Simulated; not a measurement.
Take CdGa2Se4 (space group I-4, No. 82; a = 5.7263 Å, c = 10.7810 Å) as the base. Axes: x, y, z lie along a, b, c of the conventional cell.

Method: PBEsol, without spin-orbit coupling.

Now apply this change: the cell is stretched by 3.00 % along x with no lateral relaxation; the atoms relax in the strained cell.

**Question.** Predict the stress tensor and what it implies for the stiffness.

**Answer.** Stress of the strained cell less that of the base (GPa, compression positive):
```
  -1.51   -0.01    0.00
  -0.01   -0.63    0.00
   0.00    0.00   -0.81
```

Then −Δσ_ii/ε with ε = 0.0300 gives secant stiffness values (nonlinear terms included at this strain): C11 ≈ 50 GPa, C12 ≈ 21 GPa and C13 ≈ 27 GPa.

Stability against distortions was not tested.
